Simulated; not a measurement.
## Ladder of methods for the formation enthalpy of NiAs-type NiAs

Reference value: -0.373 eV/atom (measured, 298 K, copied from a table, unchecked, no zero-point or thermal correction; as tabulated in Wang et al. (2021), doi:10.1038/s41598-021-94550-5).

```
level (code)         value (eV/atom)
-------------------  ---------------
LDA              (withheld)
PBE                  -0.281
PBE-D3(BJ)           -0.326
r²SCAN-D4            -0.318
PBE0                 -0.331
```

Problem. What belongs in the gaps?

Solution. 
- LDA, value (eV/atom): -0.351

Differences against the reference: LDA +0.022 eV/atom, PBE +0.092 eV/atom, PBE-D3(BJ) +0.047 eV/atom, r²SCAN-D4 +0.055 eV/atom, PBE0 +0.042 eV/atom.

Any of these levels can be the nearest once the reference is moved by up to 0.100 eV/atom (a margin picked here for doubts on the reference and the settings, and for temperature and zero-point motion) and values within 0.010 eV/atom count as equal.

The reference isn't brought to a static lattice, while the calculations are for one, so the differences are not the levels' errors alone.  PBE: an element that serves as reference has a cell well above its measured volume. PBE0: the arsenic that serves as reference came apart into widely spaced layers (31.1 Å³/atom, against 20.4 in LDA) with a gap of 2.4 eV, though real arsenic is a semimetal, so this value isn't one against bulk arsenic and its closeness to the reference value says little. NiAs itself was run without spin polarisation in PBE0, so a magnetic state can have been missed. Each level is taken at its own relaxed cell. Cutoffs and k meshes differ between the levels. The program's density-functional and Hartree–Fock values are scalar-relativistic unless marked +SOC, with PAW data made under PBE.

Differences are worked out from the printed values.
